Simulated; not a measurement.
A periodic model of liquid or glassy (it is in mid-quench) IGZO (In₁₀Ga₁₀Zn₁₀O₄₀): The frame is taken from the quench, at a set temperature of 1667 K (mean kinetic temperature of the ramp that ends there 1695 K), run with the CHGNet potential and a short-range wall. O atoms were pushed apart under 1.9 Å during the dynamics, to hinder bonds among them. The volume is set by the preparation, not predicted. It is a model cell: composition and starting density were chosen by hand, and all elements were melted together. Levels lie close to the Fermi energy in this frame, and no moments were tried. The stretch lasted under a few ps.

```yaml
crystal:
  lattice:
    - [9.49264, 0.00000, 0.00000]
    - [0.00000, 9.49264, 0.00000]
    - [0.00000, 0.00000, 9.49264]
  atoms:
    - { symbol: In, position: [0.12380, 0.78610, 0.81959] }
    - { symbol: In, position: [0.85580, 0.96237, 0.35666] }
    - { symbol: In, position: [0.17915, 0.27899, 0.57826] }
    - { symbol: In, position: [0.75955, 0.67076, 0.60573] }
    - { symbol: In, position: [0.31804, 0.25833, 0.98740] }
    - { symbol: In, position: [0.99518, 0.66221, 0.10601] }
    - { symbol: In, position: [0.43111, 0.88529, 0.92914] }
    - { symbol: In, position: [0.04734, 0.96249, 0.08795] }
    - { symbol: In, position: [0.57994, 0.09000, 0.19708] }
    - { symbol: In, position: [0.48623, 0.52424, 0.79722] }
    - { symbol: Ga, position: [0.85120, 0.44899, 0.86893] }
    - { symbol: Ga, position: [0.90909, 0.01458, 0.65692] }
    - { symbol: Ga, position: [0.81669, 0.57486, 0.34331] }
    - { symbol: Ga, position: [0.88739, 0.27622, 0.19294] }
    - { symbol: Ga, position: [0.24063, 0.13946, 0.29530] }
    - { symbol: Ga, position: [0.30199, 0.96306, 0.56424] }
    - { symbol: Ga, position: [0.03031, 0.20481, 0.89096] }
    - { symbol: Ga, position: [0.17616, 0.77175, 0.37719] }
    - { symbol: Ga, position: [0.34620, 0.58781, 0.09902] }
    - { symbol: Ga, position: [0.47841, 0.24718, 0.64639] }
    - { symbol: Zn, position: [0.19920, 0.48561, 0.33583] }
    - { symbol: Zn, position: [0.61534, 0.48991, 0.12423] }
    - { symbol: Zn, position: [0.52115, 0.45967, 0.42243] }
    - { symbol: Zn, position: [0.07257, 0.52492, 0.65936] }
    - { symbol: Zn, position: [0.80481, 0.30376, 0.54683] }
    - { symbol: Zn, position: [0.37958, 0.68712, 0.57378] }
    - { symbol: Zn, position: [0.50742, 0.79564, 0.30548] }
    - { symbol: Zn, position: [0.73870, 0.84199, 0.93270] }
    - { symbol: Zn, position: [0.69715, 0.18091, 0.86029] }
    - { symbol: Zn, position: [0.60977, 0.96798, 0.57410] }
    - { symbol: O, position: [0.97247, 0.37806, 0.75308] }
    - { symbol: O, position: [0.16401, 0.29714, 0.35275] }
    - { symbol: O, position: [0.11306, 0.98166, 0.30319] }
    - { symbol: O, position: [0.36029, 0.41919, 0.63931] }
    - { symbol: O, position: [0.08850, 0.17032, 0.09195] }
    - { symbol: O, position: [0.81675, 0.87089, 0.54096] }
    - { symbol: O, position: [0.68329, 0.42276, 0.77042] }
    - { symbol: O, position: [0.84280, 0.50741, 0.52746] }
    - { symbol: O, position: [0.19404, 0.47606, 0.04353] }
    - { symbol: O, position: [0.44617, 0.17246, 0.83402] }
    - { symbol: O, position: [0.17109, 0.74995, 0.15239] }
    - { symbol: O, position: [0.23419, 0.93972, 0.93596] }
    - { symbol: O, position: [0.95097, 0.80729, 0.95319] }
    - { symbol: O, position: [0.84399, 0.04251, 0.17390] }
    - { symbol: O, position: [0.98065, 0.02768, 0.83500] }
    - { symbol: O, position: [0.35648, 0.83372, 0.42851] }
    - { symbol: O, position: [0.56757, 0.66460, 0.49044] }
    - { symbol: O, position: [0.34305, 0.68205, 0.79278] }
    - { symbol: O, position: [0.70141, 0.31508, 0.22318] }
    - { symbol: O, position: [0.64115, 0.70838, 0.83033] }
    - { symbol: O, position: [0.95458, 0.72344, 0.30535] }
    - { symbol: O, position: [0.45172, 0.76713, 0.10136] }
    - { symbol: O, position: [0.79264, 0.54793, 0.04569] }
    - { symbol: O, position: [0.14867, 0.64224, 0.48904] }
    - { symbol: O, position: [0.97951, 0.44335, 0.24888] }
    - { symbol: O, position: [0.97385, 0.62859, 0.78888] }
    - { symbol: O, position: [0.45727, 0.90693, 0.70299] }
    - { symbol: O, position: [0.94856, 0.14543, 0.52402] }
    - { symbol: O, position: [0.14022, 0.87951, 0.61520] }
    - { symbol: O, position: [0.85401, 0.25161, 0.98658] }
    - { symbol: O, position: [0.60173, 0.31412, 0.52569] }
    - { symbol: O, position: [0.21744, 0.22847, 0.80936] }
    - { symbol: O, position: [0.73862, 0.07567, 0.68513] }
    - { symbol: O, position: [0.47740, 0.43053, 0.01069] }
    - { symbol: O, position: [0.35607, 0.13628, 0.52114] }
    - { symbol: O, position: [0.36864, 0.14848, 0.17080] }
    - { symbol: O, position: [0.40864, 0.54939, 0.29865] }
    - { symbol: O, position: [0.61199, 0.99669, 0.02042] }
    - { symbol: O, position: [0.68457, 0.66427, 0.24024] }
    - { symbol: O, position: [0.62580, 0.94696, 0.37137] }
```

The numbers are results of PBE, scalar-relativistic without spin-orbit coupling (plane waves to 420 eV, PAW), not measurements. Sampling: the zone centre alone; Fermi-Dirac width 0.1 eV; no spin polarisation. One k-point is coarse where levels lie close to the Fermi energy, as here: forces can move by some tenths of an eV/Å on a denser mesh.

### Question
What static pressure (without the ions' kinetic part) does the frame have on this sampling and cutoff?

### Answer
9.30 GPa

### Question
Give the forces on the atoms.

### Answer

```tsv
atom	Fx	Fy	Fz
In1	1.41	0.87	-1.01
In2	1.55	-1.52	1.12
In3	-0.80	-0.68	1.24
In4	-2.36	2.74	4.59
In5	-0.10	1.82	1.64
In6	-2.90	-5.35	-1.20
In7	1.77	0.30	-2.14
In8	0.88	-0.46	-0.81
In9	1.51	1.99	2.26
In10	1.61	-0.03	1.37
Ga11	-2.73	2.53	3.41
Ga12	2.77	-1.47	0.66
Ga13	2.54	-0.61	-1.86
Ga14	1.11	-0.41	-2.04
Ga15	-2.96	-1.82	0.79
Ga16	0.81	-1.02	3.21
Ga17	0.52	0.60	-0.09
Ga18	-2.06	5.21	-5.58
Ga19	-0.44	0.87	0.19
Ga20	-1.25	-0.74	2.44
Zn21	-0.34	1.00	-0.80
Zn22	2.22	0.64	1.37
Zn23	0.64	-0.05	0.62
Zn24	0.32	0.59	-1.45
Zn25	0.21	-0.63	0.66
Zn26	0.09	-0.40	1.56
Zn27	1.43	-2.04	-1.49
Zn28	0.78	0.13	0.83
Zn29	-0.87	-0.35	0.43
Zn30	-0.62	-0.59	0.72
O31	2.21	-3.89	-1.60
O32	-0.08	-0.07	2.11
O33	1.08	-0.28	1.65
O34	0.02	-0.26	-0.87
O35	0.78	2.04	-0.48
O36	0.90	-0.77	1.90
O37	-0.23	-0.79	0.00
O38	1.67	-2.40	-2.22
O39	0.74	0.19	0.31
O40	3.96	0.10	-1.57
O41	3.56	0.56	1.68
O42	-2.32	0.41	0.32
O43	-1.92	1.40	2.04
O44	-0.11	1.82	-1.32
O45	-0.30	0.09	-0.75
O46	-1.07	0.58	-0.60
O47	0.25	-0.75	1.19
O48	-1.57	0.16	-0.26
O49	-1.66	-1.01	1.01
O50	0.27	-0.11	-1.43
O51	-1.13	1.51	2.06
O52	-0.25	-2.25	1.28
O53	2.29	-0.31	-2.24
O54	0.36	-6.47	3.73
O55	-1.65	0.85	0.52
O56	-0.76	0.38	-0.74
O57	-0.25	0.90	-2.24
O58	0.67	1.64	-1.43
O59	-1.02	0.72	-0.10
O60	-0.35	1.25	-1.53
O61	1.16	-0.39	-1.47
O62	-3.90	0.21	-2.30
O63	-3.65	2.27	1.80
O64	-1.85	0.36	-1.19
O65	-0.44	1.24	-1.09
O66	3.06	-0.21	-1.38
O67	-2.47	0.03	-1.54
O68	0.74	-1.23	-3.41
O69	-0.95	-0.53	0.33
O70	-0.56	1.92	-0.81
```
(forces in eV/Å)
